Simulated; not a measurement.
Model: Si(111) 1x1 surface, 12 top atoms, 3 bilayers, bottom bilayer H-capped and fixed, every top atom capped by Cl; cell 11.5 x 13.3 Å; about 7 Å thick over the host's atoms, 36 atoms held. The numbers are results of PBE-D3(BJ) (plane waves to 420 eV, PAW), not measurements. Sampling: 1x1x1 k points. Some slab states were started with spin and the others were run without it. A thicker slab, a larger cell or a denser mesh can move such energies by a tenth of an eV or more. No zero-point or entropy terms are included. Each state was relaxed from one prepared geometry.

One H a cell is brought to Si(111):Cl. Relaxed result near the molecule:

| atom | x (Å) | y (Å) | z (Å) |
|---|---|---|---|
| Si(33) | 5.761 | 3.252 | 9.508 |
| Si(35) | 3.855 | 4.426 | 8.778 |
| Cl(47) | 5.760 | 3.112 | 11.581 |
| Si(48) | 3.747 | 6.656 | 9.515 |
| Si(50) | 5.704 | 7.766 | 8.770 |
| Cl(62) | 3.658 | 6.749 | 11.585 |
| Si(67) | 7.680 | 4.413 | 8.773 |
| Si(80) | 7.059 | 6.301 | 10.004 |
| Cl(94) | 8.195 | 6.982 | 11.597 |
| H(a0) | 5.942 | 5.672 | 10.785 |

Problem. What is the energy change on arrival against the free H and the slab before, and how much of it is dispersion?

Solution. -0.92 eV (negative: bound); the D3 term gives -0.15 eV of it, the free H being spin-polarised. Bonds to the surface: Si(80)-H(a0) 1.50 Å. A bond of the molecule or of the site has already stretched, broken or formed on arrival.
